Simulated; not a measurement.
**Polytypes of CdTe**

Each stacking of close-packed layers was relaxed in full (another structure type may lie lower); h and c name layers with hexagonal and cubic neighbours, and n counts the layers along c. The k-point meshes leave errors of the order of half a meV per atom in these differences.

Methods: PBE (plane waves to 420 eV, PAW); HSE06 (plane waves to 420 eV, PAW). Geometries and values that name no level are of the first. Scalar-relativistic, without spin–orbit coupling; with elements this heavy it can move edges by tenths of an eV. HSE06 ran on meshes of its own (6×6×6, 6×6×1, 6×6×3); its edges and gaps are taken over the mesh and over extra points off it, mostly where PBE has its edges.

| polytype (h, c layers) | hexagonality (%) | space group | a (Å) | c/(n a) | E − E(3C), PBE (meV/atom) | PBE gap (eV) | HSE06 gap (eV) |
|---|---|---|---|---|---|---|---|
| (1) 3C (c) | 0 | F-43m | 4.681 | 0.8165 | 0.0 | 0.58 | 1.42 |
| (2) 6H (hcchcc) | 33 | P6_3mc | 4.678 | 0.8176 | +1.3 | – | 1.43 |
| (3) 18R (hcccch) | 33 | R3m | 4.678 | 0.8176 | +1.2 | – | – |
| (4) 12R (hcch) | 50 | R3m | 4.677 | 0.8182 | +1.9 | 0.60 | – |
| (5) 12R (hcch) | 50 | R3m | 4.677 | 0.8181 | +1.9 | 0.60 | – |
| (6) 7H (hcchhch) | 57 | P3m1 | 4.677 | 0.8184 | +2.1 | – | – |
| (7) 2H (hh) | 100 | P6_3mc | 4.675 | 0.8197 | [?] | – | 1.45 |

Question: Some entries are withheld; supply them.

Answer: 
- (7) 2H (hh), E − E(3C), PBE (meV/atom): +3.7
